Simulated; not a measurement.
## How far PBE and r2SCAN part for NiSi2, 1 layer

The parent structure is NiSi2 (space group Fm-3m, No. 225; a = 5.445 Å; non-magnetic). Axes: x, y, z lie along the cube axes.

(Cell as relaxed with PBE.)

Levels (PAW): PBE (420 eV, scalar-relativistic without spin-orbit coupling); r2SCAN (500 eV, spin-orbit coupling left out).

Each level relaxes its own structure.

```csv
base,PBE,r2SCAN
volume per atom,13.45 Å³,13.03 Å³
lattice parameter a,5.445 Å,5.387 Å
band gap,zero,zero
```

One thing is altered: a free-standing slab of 1 layer (3 atoms, 3 a layer) is cut normal to [111], with 15 Å of vacuum and the in-plane cell held at bulk.

```tsv
quantity	PBE	r2SCAN
band gap	zero	zero
shortest interatomic distance	2.292 Å	2.264 Å
```

PBE's shortest interatomic distance lies 0.028 Å above r2SCAN's (1.2 %); the two agree on the band gap. Neither level is exact; r2SCAN is the comparison here, not a measurement.

Stability against distortions was not tested. Starting moments died away, wholly or in part, for the base; another magnetic solution may exist. The final runs are not spin-polarised.
